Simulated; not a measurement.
GaAs in the zinc blende type, held in plane at the (001) lattices named and relaxed along the normal. Left out are strains over 5 % and unequal in-plane strains.

Levels used, each named beside its values: PBE (plane waves to 420 eV, PAW); r2SCAN (plane waves to 500 eV, PAW); PBE with spin-orbit coupling (plane waves to 420 eV, PAW); HSE06 (plane waves to 420 eV, PAW); HSE06 with spin-orbit coupling (plane waves to 420 eV, PAW). Geometries and values that name no level are of the first. Values not marked SOC have no spin–orbit coupling; PBE gaps are too small against experiment. HSE06 ran on meshes of its own (5×5×4, 4×4×3); its edges and gaps are taken over the mesh and over extra points off it, mostly where PBE has its edges.

```json
[
 {"in-plane lattice of": "GaP", "in-plane strain (%)": "-4.160", "strain along the normal (%)": "3.37"},
 {"in-plane lattice of": "AlP", "in-plane strain (%)": "-4.130", "strain along the normal (%)": "3.32"},
 {"in-plane lattice of": "AlAs -3 %", "in-plane strain (%)": "-3.280", "strain along the normal (%)": "2.63"},
 {"in-plane lattice of": "GaP +1 %", "in-plane strain (%)": "-3.200", "strain along the normal (%)": "2.57"},
 {"in-plane lattice of": "GaAs -3 %", "in-plane strain (%)": "-2.970", "strain along the normal (%)": "2.38"},
 {"in-plane lattice of": "GaP +2 %", "in-plane strain (%)": "-2.240", "strain along the normal (%)": "1.79"},
 {"in-plane lattice of": "GaAs -2 %", "in-plane strain (%)": "-1.970", "strain along the normal (%)": "1.56"},
 {"in-plane lattice of": "Ge -2 %", "in-plane strain (%)": "-1.640", "strain along the normal (%)": "1.30"},
 {"in-plane lattice of": "AlAs -1 %", "in-plane strain (%)": "-1.280", "strain along the normal (%)": "1.01"},
 {"in-plane lattice of": "GaAs -1 %", "in-plane strain (%)": "-0.9700", "strain along the normal (%)": "0.74"},
 {"in-plane lattice of": "AlAs", "in-plane strain (%)": "-0.2800", "strain along the normal (%)": "withheld"},
 {"in-plane lattice of": "ZnSe", "in-plane strain (%)": "-0.2200", "strain along the normal (%)": "0.12"},
 {"in-plane lattice of": "Ge", "in-plane strain (%)": "0.3700", "strain along the normal (%)": "-0.35"},
 {"in-plane lattice of": "AlAs +1 %", "in-plane strain (%)": "0.7100", "strain along the normal (%)": "-0.64"},
 {"in-plane lattice of": "GaAs +1 %", "in-plane strain (%)": "1.030", "strain along the normal (%)": "-0.90"},
 {"in-plane lattice of": "InP -2 %", "in-plane strain (%)": "1.670", "strain along the normal (%)": "-1.41"},
 {"in-plane lattice of": "AlAs +2 %", "in-plane strain (%)": "1.710", "strain along the normal (%)": "-1.45"},
 {"in-plane lattice of": "GaAs +2 %", "in-plane strain (%)": "2.030", "strain along the normal (%)": "-1.73"},
 {"in-plane lattice of": "AlAs +3 %", "in-plane strain (%)": "2.710", "strain along the normal (%)": "-2.29"},
 {"in-plane lattice of": "GaAs +3 %", "in-plane strain (%)": "3.030", "strain along the normal (%)": "-2.58"},
 {"in-plane lattice of": "InP", "in-plane strain (%)": "3.740", "strain along the normal (%)": "-3.25"},
 {"in-plane lattice of": "InP +1 %", "in-plane strain (%)": "4.780", "strain along the normal (%)": "-4.17"}
]
```

Fit y = a + b x to the rows shown by least squares, with x the second column and y the third, and predict the withheld row.

The fit gives a = -0.073 and b = -0.832, with a root-mean-square miss of 0.039 on the rows shown. At x = -0.2800 it predicts 0.16; the run gives 0.19, a miss of -0.03. Unstrained GaAs has zero strain along the normal by definition, so the intercept is no property of the crystal: it comes from the finite tolerance of the relaxations and from fitting a line to a slightly curved relation. A miss of a few hundredths of a percent is within that tolerance.
